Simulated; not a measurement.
Consider this model of amorphous Si$_{24}$O$_{48}$Pt. The frame is taken from the quench, at a set temperature of 300 K (mean kinetic temperature of the stretch 362 K), run with the CHGNet potential and a short-range wall. O atoms were pushed apart under 1.9 Å during the dynamics, to hinder bonds among them. The volume is set by the preparation, not predicted. It is a model cell: composition and starting density were chosen by hand, and all elements were melted together. Levels lie close to the Fermi energy in this frame, and no moments were tried. The stretch lasted under a few ps.

```xyz
73
Lattice="10.3274 0.0000 0.0000 0.0000 10.3274 0.0000 0.0000 0.0000 10.3274" Properties=species:S:1:pos:R:3 pbc="T T T"
Si     4.0192     9.7115     0.7766
Si     5.9464     4.5286     1.8586
Si     1.5486     1.0331     1.0471
Si     8.6761     0.6074     0.4920
Si     1.7879     2.2033     4.0531
Si     8.0921     8.6848     4.2029
Si     7.2858     3.1567     9.8078
Si     2.8567     7.4360     5.5324
Si     0.9754     4.5309     7.4563
Si     1.4670     6.5974     0.7034
Si     5.7072     2.1985     7.2176
Si     4.6807     6.3850     4.4581
Si     0.7555     1.3604     6.9101
Si     9.3294     5.5471     9.5972
Si     7.4741     5.6679     4.2869
Si     6.4846     0.3538     2.6538
Si     0.5797     7.7805     3.4521
Si     5.0219     2.6415     4.2349
Si     3.0818     0.9603     8.8187
Si    10.2745     4.9245     4.5344
Si     2.7690     6.7985     8.4931
Si     5.2127     7.0977     0.0823
Si     8.0624     0.0673     6.7962
Si     8.0322     8.2750     9.2306
O      6.7050     0.8972     7.0784
O     10.3163     0.6817     0.8086
O      5.3710     2.8700     5.8041
O      8.1040     9.7884     5.3024
O      6.4103     3.1858     8.4308
O      8.4694     9.3583     0.0156
O      6.6291     7.6719     9.8167
O      1.5218     1.7232     2.5290
O      1.7642     7.4018     9.6244
O      1.8981     0.3970     7.7290
O      8.8984     6.9318     8.9506
O      0.7443     5.1368     5.9289
O      9.6079     8.7636     3.5029
O      0.0380     5.8210     0.5240
O      8.6245     4.5830     4.6508
O      2.5753     7.7314     7.0695
O      8.2218     4.5190    10.1073
O      4.3847     6.7427     9.0112
O      6.8479     9.1640     3.2673
O      8.0061     9.0345     7.7549
O      0.0660     6.2877     3.7508
O      6.0132     5.6145     5.0582
O      2.2500     1.8405    10.0479
O      4.2433     1.8560     7.9480
O      3.2092     5.8074     5.1475
O      2.7035     5.5162     0.9106
O      8.0049     7.1537     4.5796
O      2.4799    10.0347     1.2590
O      5.2678     0.1292     1.5277
O      7.8673     0.9121     1.9264
O      4.3483     8.0333     4.9995
O      4.3592     8.1217     0.9191
O      0.8863     3.7112     3.8623
O      1.2445     7.7163     1.9255
O      5.1919     3.9552     3.1970
O      2.2182     5.2715     8.0919
O      1.0640     1.3473     5.2572
O      5.8938     1.3461     3.7908
O      5.2504     5.5991     0.8891
O      3.4145     2.4366     4.2001
O      3.9062    10.0271     9.4803
O      0.9544     2.9166     7.3064
O      1.6117     8.0447     4.6667
O      7.0851     5.3768     2.7048
O      8.1771     1.8416     9.8828
O     10.0300     4.7763     8.3432
O      6.2318     3.2510     0.8769
O      9.4833     0.8882     7.1012
Pt     2.0889     4.6691     2.5536
```

Level of theory: PBE, scalar-relativistic without spin-orbit coupling (plane waves to 420 eV, PAW). Sampling: the zone centre alone; Fermi-Dirac width 0.02 eV; no spin polarisation. One k-point is coarse where levels lie close to the Fermi energy, as here: forces can move by some tenths of an eV/Å on a denser mesh.

**Question.** What static pressure (without the ions' kinetic part) does the frame have on this sampling and cutoff?

**Answer.** -2.14 GPa

**Question.** What forces act on the atoms?

**Answer.** 
```csv
atom,Fx,Fy,Fz
Si1,-0.18,-0.27,-0.12
Si2,0.50,0.33,0.12
Si3,0.17,0.26,0.04
Si4,1.36,-0.64,1.88
Si5,-0.07,1.06,-0.72
Si6,1.47,0.25,-2.41
Si7,-1.77,2.49,1.82
Si8,-0.35,-0.04,-0.94
Si9,-0.69,-0.22,-1.82
Si10,0.27,-0.29,1.52
Si11,-0.45,-0.07,3.13
Si12,-0.97,-0.03,0.29
Si13,0.11,-0.49,-0.47
Si14,2.13,-0.89,0.30
Si15,-1.09,-0.35,-1.62
Si16,-0.13,-1.36,-1.26
Si17,0.21,-0.27,-1.67
Si18,-0.82,1.02,-1.17
Si19,0.05,1.05,-1.00
Si20,0.13,-0.42,1.19
Si21,1.31,-0.23,-0.80
Si22,0.29,-3.39,-1.73
Si23,1.10,-1.34,1.19
Si24,-1.13,0.00,-1.26
O25,-0.25,0.75,-0.26
O26,-1.34,0.18,-0.95
O27,0.65,0.59,-0.05
O28,0.08,1.68,2.06
O29,0.10,-0.46,-1.11
O30,0.37,1.66,0.41
O31,-0.54,-0.01,0.51
O32,0.15,-0.48,-0.03
O33,0.31,0.35,-0.30
O34,-0.43,1.58,0.10
O35,-0.41,1.58,0.01
O36,-0.66,-0.16,1.19
O37,-0.11,0.31,-0.14
O38,-1.08,-0.21,-0.79
O39,1.45,-0.29,0.56
O40,0.26,-0.83,2.48
O41,-1.71,-1.35,-0.20
O42,-2.01,0.21,-0.76
O43,-0.34,0.78,-0.87
O44,-0.17,0.36,0.63
O45,-0.98,-0.53,-0.53
O46,0.13,0.36,0.63
O47,0.34,-1.31,-0.10
O48,-0.74,-0.91,0.36
O49,1.37,1.50,0.08
O50,-0.71,0.79,-0.21
O51,-0.53,-0.59,0.75
O52,0.96,-0.07,0.41
O53,0.08,0.37,0.27
O54,-0.48,-0.66,-0.19
O55,-0.10,-1.80,-0.36
O56,-0.72,1.29,1.19
O57,-0.22,-1.58,1.03
O58,-0.35,0.06,0.61
O59,-0.63,-2.07,0.91
O60,1.81,0.86,0.52
O61,0.53,0.12,-0.25
O62,0.28,0.09,-0.16
O63,0.55,2.36,-0.81
O64,-1.48,-0.93,0.61
O65,0.18,0.61,0.02
O66,0.67,-0.75,0.26
O67,0.65,0.73,0.23
O68,1.16,0.45,-0.10
O69,0.79,-1.46,-0.42
O70,-1.35,0.40,1.04
O71,1.65,-0.46,-1.39
O72,0.57,0.03,-0.15
Pt73,0.77,0.70,-1.18
```
(forces in eV/Å)
